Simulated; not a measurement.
F on the 1x1 (110) surface of 3C silicon carbide (cut with top plane C + Si), one in a 2x2 cell, energies for each (54.3 Å²). Energies are against ½ F2(g), without zero-point or thermal terms; each row is named by its start.

Computed with PBE (plane waves to 420 eV, PAW).

Set-up: 49 atoms, 7.7 Å thick at the start under the adsorbate (thin: gaps and levels are the slab's own); mesh 3x3x1; 0.01 eV smearing; dipole correction on; 24 atoms held, the rest relaxed; each run with such symmetry as its start has; spin-polarised, no spin-orbit, no U, no dispersion correction.

A negative adsorption energy means that the adsorbate is more stable on the surface than in its reference. Heights count from the host atoms within 0.3 Å of the top one. Moments of ungapped slabs depend on the mesh.

```json
[
 {"starting site": "top C", "E_ads (eV)": "-2.41", "height (Å)": "1.17", "nearest host atom (Å)": "C 1.41", "bonded to": "C", "change of the vacuum step (eV)": "-0.50", "lateral drift (Å)": "0.9", "moment (μB)": "0.1"},
 {"starting site": "top Si", "E_ads (eV)": "-4.14", "height (Å)": "1.49", "nearest host atom (Å)": "Si 1.61", "bonded to": "Si", "change of the vacuum step (eV)": "0.31", "lateral drift (Å)": "1.0", "moment (μB)": "1.0"},
 {"starting site": "over Si at depth 1.5 Å", "E_ads (eV)": "-2.41", "height (Å)": "1.17", "nearest host atom (Å)": "C 1.41", "bonded to": "C", "change of the vacuum step (eV)": "-0.50", "lateral drift (Å)": "0.2", "moment (μB)": "0.1"},
 {"starting site": "over C at depth 1.5 Å", "E_ads (eV)": "-4.14", "height (Å)": "1.48", "nearest host atom (Å)": "Si 1.61", "bonded to": "Si", "change of the vacuum step (eV)": "0.31", "lateral drift (Å)": "0.3", "moment (μB)": "1.0"},
 {"starting site": "hollow beside Si", "E_ads (eV)": "-4.14", "height (Å)": "1.48", "nearest host atom (Å)": "Si 1.61", "bonded to": "Si", "change of the vacuum step (eV)": "0.31", "lateral drift (Å)": "1.9", "moment (μB)": "1.0"},
 {"starting site": "hollow C-C-Si-Si", "E_ads (eV)": "-4.14", "height (Å)": "1.48", "nearest host atom (Å)": "Si 1.61", "bonded to": "Si", "change of the vacuum step (eV)": "0.31", "lateral drift (Å)": "1.1", "moment (μB)": "1.0"},
 {"starting site": "bridge C-Si (span 3.9 Å)", "E_ads (eV)": "-4.15", "height (Å)": "1.48", "nearest host atom (Å)": "Si 1.61", "bonded to": "Si", "change of the vacuum step (eV)": "0.32", "lateral drift (Å)": "1.1", "moment (μB)": "1.0"}
]
```
